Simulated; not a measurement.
**MoCl6: Cl → S**

The parent structure is MoCl6 (space group P-31m, No. 162; a = 6.1285 Å, c = 5.4921 Å; a cell from a computed database, its experimental status unchecked).

Perturbation: every Cl is replaced by S; the structure is relaxed again.

Method: PBEsol (PAW; 420 eV plane waves; no SOC). Settings: 8×8×10 k-points, 0.05 eV Fermi–Dirac smearing, for the changed cell.

The volume per atom rises by 3.73 Å³ to 29.25 Å³ and the density shrinks by 0.53 g/cm³ to 2.34 g/cm³. The lattice parameter a goes up by 104.7 pm to 717.5 pm and the c/a ratio falls by 0.256 to 0.640. The space group stays P-31m (No. 162) and the shortest interatomic distance changes in kind: it is Mo–Cl (228.8 pm) in MoCl6 but S–S (228.6 pm) in MoS6, where Mo–S is longer, at 2.361 Å. The band gap changes from 0.96 eV to zero.

Final structure:

```yaml
crystal:
  lattice:
    - [7.17520, 0.00000, 0.00000]
    - [-3.58760, 6.21391, 0.00000]
    - [0.00000, 0.00000, 4.59241]
  atoms:
    - { symbol: Mo, position: [0.00000, 0.00000, 0.50000] }
    - { symbol: S, position: [0.24584, 0.24584, 0.15830] }
    - { symbol: S, position: [0.75416, 0.75416, 0.84170] }
    - { symbol: S, position: [0.75416, 0.00000, 0.15830] }
    - { symbol: S, position: [0.24584, 0.00000, 0.84170] }
    - { symbol: S, position: [0.00000, 0.75416, 0.15830] }
    - { symbol: S, position: [0.00000, 0.24584, 0.84170] }
```

Cost of the whole job for the changed cell (relaxation, final SCF and bands): about 7 core-minutes (a rough figure).

No phonon test of stability was made. As relaxed here, MoS6 is a hypothetical phase, not in the database extracts checked. All final runs are without spin polarisation. MoS6 changed shape or symmetry markedly on relaxing and may have left the parent's structure type. MoS6 has a high density of states at the Fermi level and may be magnetic at this level.
